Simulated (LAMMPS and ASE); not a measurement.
Interatomic potentials scored against PBE on 6 thermal frames of Ag (fcc), 32 atoms, from CHGNet MD at 930 K and 0 GPa (started from the crystal; by its diffusion the run was solid).

Reference: DFT, PBE, plane waves, the unnamed code's default PAW set, run with the unnamed code at one k-point, whose own sampling error enters the misses (most for metals); rms force 0.59 eV/Å, static pressure -0.9 GPa, which carries the basis error of a finite cutoff. Potentials ran in LAMMPS and ASE. The frames were drawn by MD with CHGNet 0.3.0, so they lie where that potential goes, which can favour it. The MPtrj networks were trained on PBE and PBE+U, and their training set holds relaxations of crystals, many of these compositions among them. Potentials trained on another functional, or fitted to measurement, also carry the gap between that and the reference.

- MEAM library.meam-Ag: classical MD, LAMMPS pair style meam, file library.meam (library.meam-Ag)
- CHGNet 0.3.0: CHGNet 0.3.0, trained on MPtrj (PBE and PBE+U)
- EAM-type universal-3 set of Foiles, Baskes and Daw: classical MD, LAMMPS pair style eam, the elements' _u3.eam files (universal-3 set of Foiles, Baskes and Daw)
- CHGNet r2SCAN: CHGNet transfer-learned on r2SCAN data
- EMT: effective-medium theory as shipped with ASE
- SevenNet-l3i5: SevenNet-l3i5, trained on MPtrj
- SevenNet-0: SevenNet-0, trained on MPtrj
- fitted Lennard-Jones: Lennard-Jones 12-6 pair potential, with sigma and epsilon fitted to these very forces

**Question.** Which of these can stand in for the reference forces here, and which do worse than predicting no force at all?

**Answer.** Best of all: SevenNet-l3i5, 11 % of the rms force. Best of those that run as cheap classical or fitted potentials: EAM-type universal-3 set of Foiles, Baskes and Daw, 13 %. Within 20 %: CHGNet 0.3.0, EAM-type universal-3 set of Foiles, Baskes and Daw, SevenNet-l3i5, SevenNet-0, fitted Lennard-Jones. Worse than zero force: MEAM library.meam-Ag. All, as per cent of the rms force: SevenNet-l3i5 11, SevenNet-0 12, CHGNet 0.3.0 12, EAM-type universal-3 set of Foiles, Baskes and Daw 13, fitted Lennard-Jones 13, EMT 21, CHGNet r2SCAN 41, MEAM library.meam-Ag 126.

Caution: the potential MEAM library.meam-Ag is a first-neighbour MEAM set with a 4 Å cutoff, used here without a parameter file and away from the static properties it was fitted to.
